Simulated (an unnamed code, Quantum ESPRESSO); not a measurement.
An unnamed-code input for a self-consistent single point of AlFe3C (Pm-3m, 5 atoms in the cell) (DFT, PBEsol, plane waves, PAW files made with PBE):

Unnamed-code input:
```yaml
# AlFe3C
crystal:
  lattice:
    - [3.78978000, 0.00000000, 0.00000000]
    - [0.00000000, 3.78978000, 0.00000000]
    - [0.00000000, 0.00000000, 3.78978000]
  atoms:
    - { symbol: Al, position_ang: [0.00000000, 0.00000000, 0.00000000] }
    - { symbol: Fe, position_ang: [0.00000000, 1.89489000, 1.89489000], spin: 4.0 }
    - { symbol: Fe, position_ang: [1.89489000, 0.00000000, 1.89489000], spin: 4.0 }
    - { symbol: Fe, position_ang: [1.89489000, 1.89489000, 0.00000000], spin: 4.0 }
    - { symbol: C, position_ang: [1.89489000, 1.89489000, 1.89489000] }
kpoints:
  mp_grid: { grid: [7, 7, 7] }
hamiltonian:
  xc: pbesol
  pseudopotentials: { paw: { folder: ./paw }, kind: paw }
magnetization:
  spin_polarized: true
scf:
  occupations: { method: fermi_dirac, width: 0.0073 Ry }
output:
  forces: true
  eigenvalues: true
  stress: true
```

Task: Write the same calculation as an input for Quantum ESPRESSO.

Result: This is the input that was run; spellings and numerical settings could be chosen otherwise.

```fortran
&control
    calculation = 'scf'
    prefix = 'pwscf'
    outdir = './out'
    pseudo_dir = './'
    tprnfor = .true.
    tstress = .true.
/
&system
    ibrav = 1
    celldm(1) = 7.1616462726
    nat = 5
    ntyp = 3
    ecutwfc = 75
    ecutrho = 825
    occupations = 'smearing'
    smearing = 'fermi-dirac'
    degauss = 0.0073499
    nspin = 2
    starting_magnetization(2) = 0.250
    input_dft = 'pbesol'
/
&electrons
    conv_thr = 1.0d-10
    mixing_beta = 0.4
/
ATOMIC_SPECIES
Al    26.9815  Al.pbe-n-kjpaw_psl.1.0.0.UPF
Fe    55.8450  Fe.pbe-spn-kjpaw_psl.0.2.1.UPF
C     12.0110  C.pbe-n-kjpaw_psl.1.0.0.UPF
ATOMIC_POSITIONS angstrom
Al    0.0000000000    0.0000000000    0.0000000000
Fe    0.0000000000    1.8948900000    1.8948900000
Fe    1.8948900000    0.0000000000    1.8948900000
Fe    1.8948900000    1.8948900000    0.0000000000
C     1.8948900000    1.8948900000    1.8948900000
K_POINTS automatic
7 7 7  0 0 0
```

Basis settings and potentials, where a program has them, do not carry over. This input uses DFT, PBEsol, plane waves, SSSP 1.1.2 efficiency (PBE) pseudopotentials. The width in Ry is rounded to four decimals. Both were run: pressure -14.47 GPa in the unnamed code and -15.08 in Quantum ESPRESSO; size of the net moment 0.61 μB/atom in the unnamed code and 0.61 in Quantum ESPRESSO. The unnamed code's pressure is the one without its finite-basis correction.

On the unnamed code: the starting cell comes from a database of computed structures (which also holds hypothetical and non-ambient phases and stackings), without a prior relaxation at this level. The magnetic order is the one reached from the typed start; others were not searched systematically. With a pressure of about -14 GPa the cell is away from its equilibrium volume at this level.

On Quantum ESPRESSO: the starting cell comes from a database of computed structures (which also holds hypothetical and non-ambient phases and stackings), without a prior relaxation at this level. The magnetic order is the one reached from the typed start; others were not searched systematically. With a pressure of about -15 GPa the cell is away from its equilibrium volume at this level.
